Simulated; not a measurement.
Rock-salt ZnO (high-pressure phase) was calculated with r²SCAN0 (plane waves, PAW).

Settings: plane-wave cutoff 520 eV, 10×10×10 k mesh, Fermi–Dirac smearing 0.01 eV, scalar-relativistic PAW data made under PBE.

Energies at three volumes about the minimum:

```
V (Å³/atom)  E − E_lowest (meV/atom)
-----------  -----------------------
9.265                           4.78
9.502                           0.00
9.741                           2.98
```

Problem. Fit a parabola by hand: where is the minimum, what lattice constant follows, and what is the bulk modulus?

Solution. Slopes: (0.00 − 4.78)/(9.502 − 9.265) = -20.169 and (2.98 − 0.00)/(9.741 − 9.502) = 12.469 meV/Å³. Curvature E″ = 2 × (12.469 − (-20.169))/(9.741 − 9.265) = 137.134 meV/Å⁶. From the middle of the first interval, the slope vanishes at V0 = 9.3835 − (-20.169)/137.134 = 9.531 Å³/atom. B = V0 E″ = 9.531 × 137.134 meV/Å³ × 0.1602 GPa per meV/Å³ = 209 GPa. With 8 atoms in the cube, a = (8 × 9.531)^(1/3) = 4.240 Å. The full Birch–Murnaghan fit to all volumes gives V0 = 9.525 Å³/atom and B0 = 206 GPa.

Note: the relaxation could not lower the start's symmetry, so the cell can be a saddle point above a distorted one.

The program is a quantum-chemistry and plane-wave code.
